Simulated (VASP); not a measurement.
# TiN: energy against the displacement of an atom

TiN (rock salt, Fm-3m, 9.303 Å³/atom and stress up to 0.17 GPa in the relaxed cell, cube axes along x, y and z) under a displacement u of the N atom at (2.103, 2.103, 2.103) Å, one of 2 in the cell, and of all its periodic images, along (1, 1, 1). PBEsol in VASP (plane waves, PAW), 600 eV, 18×18×18 Γ-centred mesh, Methfessel-Paxton smearing 0.10 eV; the cell and the other atoms are held.

Here q stands for square of the displacement and y for E less E0.

| square of the displacement (Å²) | E less E0 (meV/cell) |
|---|---|
| 0.0000 | 0.0 |
| 0.0004 | 2.3 |
| 0.0016 | 9.1 |
| 0.0049 | 27.8 |
| 0.0324 | ? |

Q: Using a straight line, estimate the missing y at q = 0.0324 from the other rows, showing the fit.

A: Means: q 0.0017250, y 9.80. About the means, the sum of products is 0.084080 and the sum of squares of q is 1.4827e-5; the slope is their ratio. Least squares gives y = 0.02 + 5671·q. Residuals (row less fit): -0.02, 0.01, 0.01, -0.01; standard error 0.02 (degrees of freedom: 2). The runs give the same energy for u and −u. Twice the slope is the force constant of this zone-centre displacement, 11.34 ± 0.01 eV/Å². At the withheld row, y = 0.02 + 5671 × 0.0324 = 183.76 meV/cell. The calculation gives 180.2 meV/cell, 3.56 meV/cell below the prediction (2.0 % of the range of y in the table). The row lies outside the fitted rows, so this is an extrapolation. The scatter of the fitted rows lies at the last printed digit.

A polynomial of degree 2 through the 6 other runs of the series gives 180.4 there, so most of the miss is curvature that the fit leaves out. In a metal these values are sensitive to mesh and smearing; energies are taken to zero smearing, stresses follow the free energy. The runs aren't spin-polarised. For TiN: the electron count is odd and the run is not spin-polarised, which forces a metal. Rows are the converged runs of the series near zero and its far end, less any whose ions stayed unrelaxed beside relaxed ones; series whose fitted rows scatter by over a few per cent of the range, as at a crossing or softening among them, aren't shown in this form. Most that stay on the fit to the last digits aren't either.
